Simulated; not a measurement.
# HfO2 under a change: biaxial strain +4.62 %, plane normal [001], relaxed out of plane

Base system: HfO₂ in the fluorite structure (space group Fm-3m, No. 225; a = 5.058 Å). Axes: x, y, z lie along the cube axes.

Now apply this change: biaxial strain +4.62 %, plane normal [001], relaxed out of plane (Cartesian); in-plane vectors clamped, the third vector and the atoms free.

Computed with Kohn–Sham DFT with the r2SCAN functional, run with PAW and 500 eV plane waves, scalar-relativistic without spin-orbit coupling. Γ-centred 11×11×11 mesh, Fermi–Dirac width 0.05 eV.

Volume per atom: 11.64 Å³ (base 10.79 Å³)
Space group: I4/mmm (No. 139) (base Fm-3m (No. 225))
Shortest interatomic distance: 4.249 bohr (base 4.139 bohr)
Energy relative to the base (free energy F): +88 meV/atom
Pressure (mean of the normal stresses, compression positive): -174.7 kbar (base 0.0 kbar)
Band gap: 3.50 eV (base 4.30 eV)
Gap character: indirect, M → Γ
Smallest direct gap: 3.60 eV (base 4.30 eV)
Electron mass: 1.8 mₑ out of plane, 0.63 mₑ in plane (at Γ) (base 1.1 mₑ along k, 0.76 mₑ across (at X))
Hole mass: 0.29 mₑ along k, 2.7 mₑ across (at M) (base 0.28 mₑ along k, 2.9 mₑ across (at X))
Out-of-plane strain: -1.38 %
Ratio −ε⊥/ε∥: 0.30
Mean in-plane stress (compression positive): -26.2 GPa

Final structure (turned so that z lies along the plane normal):

```
CELL_PARAMETERS angstrom
      3.74212     0.00000     0.00000
      0.00000     3.74212     0.00000
      1.87106    -1.87106     2.49431
ATOMIC_POSITIONS crystal
  Hf 0.00000 0.00000 0.00000
  O  0.75000 0.75000 0.50000
  O  0.25000 0.25000 0.50000
```

Cost of the whole job for the changed cell (relaxation, final SCF and bands): very roughly 80 core-seconds.

Spin-orbit coupling, missing from the scalar runs, can matter with Hf. Masses are band curvatures over ±0.01 Å⁻¹ around the edge. Along k means along the line from Γ to the band edge. No phonon test of stability was made. This is not the structure that HfO2 has at room temperature and ambient pressure. Labels are those of the standard path for the cell's own space group.
